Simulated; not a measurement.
InP under load (space group R3m), PBEsol with spin-orbit coupling, rigid bands. Condition of this run: uniaxial stress along [111] of -1 GPa (compression positive) (the target of the relaxation). Band gap 0.48 eV, N_c = 2.73e17 cm⁻³ and N_v = 1.33e19 cm⁻³ at 300 K, conductivity masses of 0.0541 mₑ (electrons) and 0.509 mₑ (holes). Take k_BT = 0.02585 eV.

Problem. What thermal injection velocity √(2k_BT/πm) limits a ballistic channel?

Solution. 2.31e7 cm/s for electrons and 7.54e6 cm/s for holes, a ratio of √(m_h/m_e) = 3.07, for dilute carriers.

Problem. A film of it is 8 nm thick. Estimate the confinement energies in an infinite well.

Solution. ħ²π²/(2m t²) = 0.376 eV·nm²/(m/mₑ × t²) gives 109 meV for electrons and 11.5 meV for holes, so the gap would widen to about 0.60 eV. Finite barriers and nonparabolic bands lower this, and with several valleys or bands the heaviest mass along the normal sets the lowest level, not this average.

Problem. Find the intrinsic carrier density and the intrinsic Fermi level.

Solution. n_i = √(N_c N_v) exp(−E_g/2k_BT) = 1.91e18 × exp(−9.28) = 1.8e14 cm⁻³. The level lies (k_BT/2) ln(N_v/N_c) = 50 meV from mid-gap (positive towards the conduction band). Each 0.1 eV added to the gap lowers n_i by a factor of 6.9.

Rigid bands with the computed gap, which PBEsol puts far too low for InP, so the real intrinsic density is smaller by orders of magnitude; masses take one relaxation time for all states.
